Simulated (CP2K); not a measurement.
**Input and output of a self-consistent single point for Bi₂Te₃ (R3m, 5 atoms in the cell) (CP2K)**

Level of theory: PBE, GPW, DZVP-MOLOPT-SR-GTH basis, GTH-PBE potentials (GTH_POTENTIALS) in CP2K.

Input:

```
&GLOBAL
  PROJECT scf
  RUN_TYPE ENERGY_FORCE
  PRINT_LEVEL LOW
&END GLOBAL
&FORCE_EVAL
  METHOD Quickstep
  STRESS_TENSOR ANALYTICAL
  &DFT
    BASIS_SET_FILE_NAME BASIS_MOLOPT
    POTENTIAL_FILE_NAME GTH_POTENTIALS
    &QS
      METHOD GPW
      EPS_DEFAULT 1E-10
    &END QS
    &MGRID
      CUTOFF 400
      REL_CUTOFF 50
      NGRIDS 5
    &END MGRID
    &SCF
      SCF_GUESS ATOMIC
      EPS_SCF 1E-6
      MAX_SCF 100
      ADDED_MOS 6
      &DIAGONALIZATION
        ALGORITHM STANDARD
      &END DIAGONALIZATION
      &MIXING
        METHOD BROYDEN_MIXING
        ALPHA 0.4
        NBUFFER 10
      &END MIXING
      &SMEAR ON
        METHOD FERMI_DIRAC
        ELECTRONIC_TEMPERATURE [K] 116.05
      &END SMEAR
    &END SCF
    &KPOINTS
      SCHEME MONKHORST-PACK 3 3 3
    &END KPOINTS
    &XC
      &XC_FUNCTIONAL PBE
      &END XC_FUNCTIONAL
    &END XC
    &PRINT
      &MO
        EIGENVALUES T
        OCCUPATION_NUMBERS T
        NDIGITS 8
        FILENAME mo
        &EACH
          QS_SCF 0
        &END EACH
        ADD_LAST NUMERIC
      &END MO
      &MULLIKEN OFF
      &END MULLIKEN
    &END PRINT
  &END DFT
  &SUBSYS
    &CELL
      A 10.52557700 0.00000000 0.00000000
      B 9.60511800 4.30458800 0.00000000
      C 9.60511700 2.05388200 3.78299400
      PERIODIC XYZ
    &END CELL
    &COORD
      SCALED
      Bi       0.40163200     0.40163200     0.40163200
      Bi       0.60000000     0.60000000     0.60000000
      Te       0.00000000     0.00000000     0.00000000
      Te       0.21000000     0.21000000     0.21000000
      Te       0.79000000     0.79000000     0.79000000
    &END COORD
    &KIND Bi
      BASIS_SET DZVP-MOLOPT-SR-GTH-q5
      POTENTIAL GTH-PBE-q5
    &END KIND
    &KIND Te
      BASIS_SET DZVP-MOLOPT-SR-GTH-q6
      POTENTIAL GTH-PBE-q6
    &END KIND
  &END SUBSYS
  &PRINT
    &FORCES ON
    &END FORCES
    &STRESS_TENSOR ON
    &END STRESS_TENSOR
  &END PRINT
&END FORCE_EVAL
```

Log, with long lists cut:

```
 GLOBAL| Method name                                                        CP2K
 GLOBAL| Project name                                                        scf
 GLOBAL| Run type                                                   ENERGY_FORCE

 TOTAL NUMBERS AND MAXIMUM NUMBERS

  Total number of            - Atomic kinds:                                   2
                             - Atoms:                                          5
                             - Shell sets:                                     5
                             - Shells:                                        25
                             - Primitive Cartesian functions:                 25
                             - Cartesian basis functions:                     70
                             - Spherical basis functions:                     65

  Maximum angular momentum of- Orbital basis functions:                        2
                             - Local part of the GTH pseudopotential:          0
                             - Non-local part of the GTH pseudopotential:      4

 SCF PARAMETERS         Density guess:                                    ATOMIC
                        max_scf:                                             100
                        max_diis:                                              4
                        eps_scf:                                        1.00E-06
                        eps_diis:                                       1.00E-01
                        eps_eigval:                                     1.00E-05
                        level_shift [a.u.]:                             0.000000
                        added MOs                                         6    0
                        Mixing method:                            BROYDEN_MIXING
                                                charge density mixing in g-space
                        Smear method:                                FERMI_DIRAC
                        Electronic temperature [K]:                        116.0
                        Electronic temperature [a.u.]:                  3.68E-04
                        Accuracy threshold:                             1.00E-10
                        No outer SCF

 Extrapolation method: initial_guess

 Number of electrons:                                                         28
 Number of occupied orbitals:                                                 14
 Number of molecular orbitals:                                                20

 Number of orbital functions:                                                 65
 Number of independent orbital functions:                                     65

 SCF WAVEFUNCTION OPTIMIZATION

  Step     Update method      Time    Convergence         Total energy    Change
     1 NoMix/Diag. 0.40E+00      -     2.15675186       -35.7384583627 -3.57E+01
     2 Broy./Diag. 0.40E+00      -     0.10633091       -35.6004568020  1.38E-01
     3 Broy./Diag. 0.40E+00      -     0.04031940       -35.6825400850 -8.21E-02
     4 Broy./Diag. 0.40E+00      -     0.00708946       -35.6473900234  3.52E-02
     5 Broy./Diag. 0.40E+00      -     0.00452676       -35.6013379452  4.61E-02
     6 Broy./Diag. 0.40E+00      -     0.00035071       -35.5927343317  8.60E-03
     7 Broy./Diag. 0.40E+00      -     0.00011660       -35.5919549728  7.79E-04
     8 Broy./Diag. 0.40E+00      -     0.00004008       -35.5917818878  1.73E-04
     9 Broy./Diag. 0.40E+00      -     0.00000630       -35.5918876004 -1.06E-04
    10 Broy./Diag. 0.40E+00      -     0.00000526       -35.5919280928 -4.05E-05
    11 Broy./Diag. 0.40E+00      -     0.00000061       -35.5919350006 -6.91E-06

  *** SCF run converged in    11 steps ***

  Electronic density on regular grids:        -28.0000000000        0.0000000000
  Core density on regular grids:               27.9999999911       -0.0000000089
  Total charge density on r-space grids:       -0.0000000088
  Total charge density g-space grids:          -0.0000000088

  Overlap energy of the core charge distribution:               0.00000000013112
  Self energy of the core charge distribution:                -76.29838004456829
  Core Hamiltonian energy:                                     15.37202914440350
  Hartree energy:                                              33.45761732659448
  Exchange-correlation energy:                                 -8.12320142656066
  Electronic entropic energy:                                  -0.00000000059791
  Fermi energy:                                                 0.16838786803423

  Total energy:                                               -35.59193500059777
  Total energy (extrapolated to T->0):                        -35.59193500029882

 ENERGY| Total FORCE_EVAL ( QS ) energy [hartree]            -35.591936733646783

 FORCES| Atomic forces [hartree/bohr]
 FORCES|   Atom     x               y               z               |f|
 FORCES|      1 -6.72765547E-03 -1.43860091E-03 -8.55909306E-04   6.93278454E-03
 FORCES|      2  2.76580440E-03  5.91435114E-04  3.51900521E-04   2.85014095E-03
 FORCES|      3  7.37529098E-04  1.57705050E-04  9.38256662E-05   7.60015335E-04
 FORCES|      4  7.02567685E-04  1.50215675E-04  8.93219680E-05   7.23978255E-04
 FORCES|      5  2.51968572E-03  5.38802825E-04  3.20598109E-04   2.59651839E-03
 FORCES| Sum    -2.06856996E-06 -4.42243590E-07 -2.63041737E-07
 FORCES| Total atomic force                                       2.13160785E-06

 STRESS| Analytical stress tensor [bar]
 STRESS|                        x                   y                   z
 STRESS|      x        1.49888214691E+04  -2.56465258918E+03  -1.52569024709E+03
 STRESS|      y       -2.56465258918E+03   2.64341320033E+04  -3.26236261267E+02
 STRESS|      z       -1.52569024709E+03  -3.26236261267E+02   2.67883402376E+04
 STRESS| 1/3 Trace                                             2.27370979033E+04
```

The run converged in 11 iterations.

The starting cell has typed, rounded lattice constants, without a prior relaxation at this level. Its lattice was rescaled by up to half a per cent. One atom was moved a little off its site on purpose. Values carry the incompleteness of an atom-centred basis.

Cost on one core of a shared machine: roughly 80 s.
